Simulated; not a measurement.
The reference is Bi (space group R-3m, No. 166; relaxed with 0.1 eV smearing).

```xyz
2
Lattice="2.2666 1.3086 3.8844 -2.2666 1.3086 3.8844 0.0000 -2.6172 3.8844" Properties=species:S:1:pos:R:3 pbc="T T T"
Bi     0.0000     0.0000     2.7662
Bi     0.0000     0.0000     8.8870
```

Cartesian axes are those of the cell as printed.

All numbers come from PBE-D3(BJ), no spin-orbit coupling, earlier PAW set.

Strains are applied to the cell and any free atomic positions relax; under biaxial strain the out-of-plane vector relaxes too.

One change was made to it. Results:

The energy goes up by 83 meV/atom; the pressure (mean of the normal stresses, compression positive) goes from zero to -4.1 GPa.

What was done to the base?
A. isotropic strain +5.10 %
B. biaxial strain +0.33 %, plane normal [001], relaxed out of plane
C. uniaxial strain ε_yy = −1.05 %

A, isotropic strain +5.10 %. For comparison, the energy relative to the base in the other runs: uniaxial strain ε_yy = −1.05 % gives +0.9 meV/atom; biaxial strain +0.33 %, plane normal [001], relaxed out of plane gives +0.1 meV/atom.

No phonon test of stability was made.
